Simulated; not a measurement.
Partial pair distribution functions of a relaxed model of amorphous Hf$_{10}$Al$_{10}$O$_{35}$, broadened by 0.06 Å; density 6.57 g/cm³. The numbers are results of PBE, scalar-relativistic without spin-orbit coupling (plane waves to 420 eV, PAW), not measurements.

It comes from a melt-quench run on a machine-learned potential (CHGNet), relaxed afterwards by DFT. O atoms were pushed apart under 1.9 Å during the dynamics, to hinder bonds among them. The hot cell started wider than the set density and was brought back towards it in steps. It is the lowest in DFT energy of 2 quenches. It is a model cell: composition and starting density were chosen by hand, and all elements were melted together. No dispersion term was used. A short ab initio anneal came between quench and relaxation. Its density started from a set value of 6.57 and ended at 6.57 g/cm³. The quench (nominally 380 K/ps over its main leg) was far faster than any real one, so the model tends to hold more defects than a real film. Values belong to this one cell and scatter from quench to quench. The volume was held where the preparation left it and the shape relaxed, at a PBE pressure of -3.1 GPa (tension). Stress components on the final sampling reach 3.2 GPa.

```csv
r (Å),g Hf-O,g Al-O,g Hf-Hf,g Al-Al
1.55,0.00,0.00,0.00,0.00
1.65,0.00,0.34,0.00,0.00
1.75,0.00,5.45,0.00,0.00
1.85,0.16,9.69,0.00,0.00
1.95,1.98,4.00,0.00,0.00
2.05,6.28,1.01,0.00,0.00
2.15,5.79,0.07,0.00,0.00
2.25,3.22,0.00,0.00,0.00
2.35,2.02,0.00,0.00,0.00
2.45,0.80,0.00,0.00,0.00
2.55,0.17,0.00,0.00,0.02
2.65,0.03,0.00,0.00,0.93
2.75,0.13,0.04,0.00,3.48
2.85,0.10,0.18,0.00,3.47
2.95,0.26,0.41,0.00,2.12
3.05,0.44,0.50,0.06,2.17
3.15,0.36,0.71,1.44,3.68
3.25,0.28,0.91,3.87,3.73
3.35,0.27,0.76,3.63,3.15
3.45,0.43,1.00,2.20,1.08
3.55,0.84,1.05,1.58,0.53
3.65,0.60,1.20,1.53,0.07
3.75,0.61,1.29,2.61,0.30
3.85,1.01,1.02,4.22,0.44
3.95,1.13,1.14,2.30,0.45
4.05,1.16,1.66,1.50,0.18
4.15,0.98,1.64,0.26,0.09
```

Within 2.60 Å each Hf has 6.30 O neighbours on average.
